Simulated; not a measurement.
**Hypothetical zinc blende PbTe, alloy series**

Start from PbTe in the zinc blende structure (space group F-43m, No. 216; a = 7.335 Å; a hypothetical phase, not in the database extracts checked).

The other end (x = 1) is PbSe in the zinc blende structure (space group F-43m, No. 216; a hypothetical phase, not in the database extracts checked): 41.06 Å³/atom, gap 0.67 eV; this end may not be an ambient phase.

Se replaces a fraction x of Te; each row is one arrangement (x, atoms in the cell, starting space group or random), fully relaxed.

Calculations: PBE (plane waves to 420 eV, PAW, no spin-orbit coupling).

Notes on the quantities. bowing parameter b of this ordering: Eg = [1−x] Eg[0] + x Eg[1] − b x [1−x]; gap character: in this cell's own zone, which can be folded.

```tsv
case	bowing parameter b of this ordering	gap character	density
base	–	–	5.63 g/cm³
x(Se) = 0.25, 8 atoms, P-43m	0.5 eV	indirect, X → Γ	5.69 g/cm³
x(Se) = 0.25, 8 atoms, I-42m	0.5 eV	indirect, Γ → M	5.69 g/cm³
x(Se) = 0.25, 8 atoms, P-4m2	0.6 eV	direct at M	5.69 g/cm³
x(Se) = 0.333, 6 atoms, Imm2	–	direct at T	7.76 g/cm³
x(Se) = 0.5, 8 atoms, P-4m2	0.2 eV	?	5.74 g/cm³
x(Se) = 0.667, 6 atoms, I-4m2	0.2 eV	indirect, P → X	5.76 g/cm³
```

**Question.** Some entries are withheld; estimate them.

**Answer.** 
- x(Se) = 0.5, 8 atoms, P-4m2, gap character: indirect, M → Γ

Each cell is one ordered arrangement of few atoms, which overstates ordering effects compared with a random alloy. With Pb and Te present, leaving out spin-orbit coupling can change the band edges. No phonon test of stability was made. Under x(Se) = 0.333, 6 atoms, Imm2 the cell changed shape so far that it is another structure, so its density and gap are not those of a zinc blende alloy and no bowing parameter is given. k-point labels follow each cell's own Brillouin zone.

The program is a quantum-chemistry and plane-wave code.
